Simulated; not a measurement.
# Point defect N on the O site + N on the O site (second shell) + O vacancy in metastable polar orthorhombic ZrO2

The numbers are results of PBE, PAW (plane waves to 420 eV), not measurements. Set-up: 96-site cell; 2×2×2 shifted k-points; start: the O(2) site; O(2) 2.58 Å away; O(1) 2.56 Å away; not converged in cell size; relaxed from one start, so a lower configuration may exist; flagged in the runs: a host whose relaxation on this sampling wasn't shown to rest.

Neighbours after relaxation, in Å: of the emptied site: N 2.26, Zr 2.31, Zr 2.36, Zr 2.39; of the N atom: Zr 2.10, Zr 2.13, Zr 2.20, Zr 2.28, O 2.63, N 2.65, O 2.65; of the N atom: Zr 2.10, Zr 2.11, Zr 2.19, Zr 2.20.

Formation energies E_f are those of the neutral cell. Chemical conditions: Zr-rich (Δμ(O) = -5.09 eV, Δμ(N) = -3.46 eV, bounded by rock-salt ZrN; only phases computed here count, gases as isolated molecules at 0 K). Reference phases: N: N2 molecule in a box, O: O2 molecule in a box.

The name describes the start; the neighbours show where the atoms ended.

```
charge         moment (μB)  point group  largest move off a lattice site (Å)  E_f, Zr-rich (eV)
------  ------------------  -----------  -----------------------------------  -----------------
0       not spin-polarised           C1                                 0.32               3.28
```

Point groups are those of the whole cell at tolerances of 0.03 and 0.1 Å ("near" where only the looser one holds); none is given for unsettled states.

Flagged in the runs: a host whose relaxation on this sampling wasn't shown to rest.

All states together cost around 21 core-minutes (rough).
